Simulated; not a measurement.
## SnO2, alloy series

The parent structure is SnO$_{2}$ in the rutile structure (space group P4_2/mnm, No. 136; a = 4.760 Å, c = 3.201 Å).

The other end (x = 1) is PbO2 in the rutile structure (space group P4_2/mnm, No. 136): 14.10 Å³/atom, gap zero.

Pb replaces a fraction x of Sn; each row is one arrangement (x, atoms in the cell, starting space group or random), fully relaxed.

Computed with r2SCAN (PAW; 500 eV plane waves; scalar-relativistic without spin-orbit coupling).

| case | volume per atom | band gap |
|---|---|---|
| base | 12.09 Å³ | 1.77 eV |
| x(Pb) = 0.25, 12 atoms, Immm | … | … |
| x(Pb) = 0.5, 6 atoms, Cmmm | 13.06 Å³ | 0.24 eV |
| x(Pb) = 0.5, 12 atoms, I4_1md | 13.03 Å³ | 0.20 eV |
| x(Pb) = 0.5, 12 atoms, P2_1/c | 13.02 Å³ | 0.21 eV |
| x(Pb) = 0.75, 12 atoms, Immm | 13.56 Å³ | zero |
| x(Pb) = 0.75, 12 atoms, Pmmm | 13.57 Å³ | zero |
| x(Pb) = 0.75, 12 atoms, C2/m | 13.55 Å³ | zero |

Q: Complete the table.

A: 
- x(Pb) = 0.25, 12 atoms, Immm, volume per atom: 12.55 Å³
- x(Pb) = 0.25, 12 atoms, Immm, band gap: 0.88 eV

Each cell is one ordered arrangement of few atoms, which overstates ordering effects compared with a random alloy. With Pb present, leaving out spin-orbit coupling can change the band edges. Whether these cells are dynamically stable was not tested. The final runs are not spin-polarised. Gaps under 0.05 eV, about the width of the smearing, are given as zero. A zero or small gap of PbO2, SnPbO4 and SnPb3O8 can be the functional's error rather than a property of the material.
